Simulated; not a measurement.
# MgCl2 (R-3m, No. 166): cohesive energy by level of theory

No measured value is used here.

```csv
level (code),value (eV/atom),cell (Å³/atom)
LDA,3.86,20.95
PBE-D3(BJ),3.57,22.25
r²SCAN+rVV10,3.71,22.15
```

Free atoms are spin-polarised, in the lowest state found; at levels without +SOC their spin–orbit coupling is left out.  LDA: LDA has no dispersion term either, though it tends to give short spacings of layers, chains or molecules. LDA, PBE-D3(BJ), r²SCAN+rVV10: the relaxation could not lower the start's symmetry, so the cell can be a saddle point above a distorted one. Each level is taken at its own relaxed cell. Cutoffs differ between the levels. The program's density-functional and Hartree–Fock values are scalar-relativistic unless marked +SOC, with PAW data made under PBE.

The program is a code for electronic structure.
